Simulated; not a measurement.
The complex Pd vacancy + C interstitial in fcc Pd (the Pd site; off centre in the vacancy) and its isolated parts, neutral cells.

Calculation: PBE, PAW (plane waves to 420 eV). Set-up: 32-site cell; 6×6×6 shifted k-points; energies good to tenths of an eV; the relaxation kept the symmetry of the starting site.

```
defect                                             charge  E_f, elements as references (eV)
-------------------------------------------------  ------  --------------------------------
Pd vacancy                                              0                              1.23
C interstitial [started at void with 6Pd nearest]       0                              0.56
```

### Question
Is the complex bound, and by how much?

### Answer
The complex has E_f = 1.64 eV: 1.23 + 0.56 − (1.64) = 0.15 eV, within the error of this cell, so no clear binding.
